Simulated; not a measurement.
Starting structure for a constructed model of the (0001) surface of hcp Hf, a layer of W in place of the second plane (bottom of the slab: a bare face, its two planes held).

```yaml
crystal:
  lattice:
    - [3.20485, 0.00000, 0.00000]
    - [-1.60243, 2.77549, 0.00000]
    - [0.00000, 0.00000, 29.00000]
  atoms:
    - { symbol: Hf, position: [0.66667, 0.33333, 0.28427] }
    - { symbol: Hf, position: [0.33333, 0.66667, 0.37164] }
    - { symbol: Hf, position: [0.66667, 0.33333, 0.45901] }
    - { symbol: Hf, position: [0.33333, 0.66667, 0.54637] }
    - { symbol: W, position: [0.66667, 0.33333, 0.63105] }
    - { symbol: Hf, position: [0.33333, 0.66667, 0.71573] }
```

Computed with PBE (plane waves to 420 eV, PAW).

Slab: 6 atoms, 12.5 Å thick at the start; k 13x13x1, smearing 0.1 eV, dipole-corrected; 2 atoms held, the rest relaxed; held to the start's symmetry, so lower structures may exist; no spin, no spin-orbit, no U. Held atoms (counted from 1): 1, 2.

Q: Which atoms move most when this structure relaxes, how far, and what energy is gained?

A: the energy falls by 0.52 eV. It is one candidate, not shown to be the stable structure of the face. Moves over a fifth of the largest (Å, atoms counted from 1):

```json
[
 {"atom": "Hf6", "Δx": "0.00", "Δy": "0.00", "Δz": "-0.62"},
 {"atom": "W5", "Δx": "0.00", "Δy": "0.00", "Δz": "-0.22"}
]
```

Path of the relaxation:

| step | E − E_final (eV) | largest force component (eV/Å) |
|---|---|---|
| 1 | 0.516 | 1.339 |
| 2 | 0.170 | 0.864 |
| 3 | 0.032 | 0.145 |
| 4 | 0.003 | 0.169 |
| 5 | 0.000 | 0.080 |
| 6 | 0.000 | 0.007 |
| 7 | 0.000 | 0.007 |
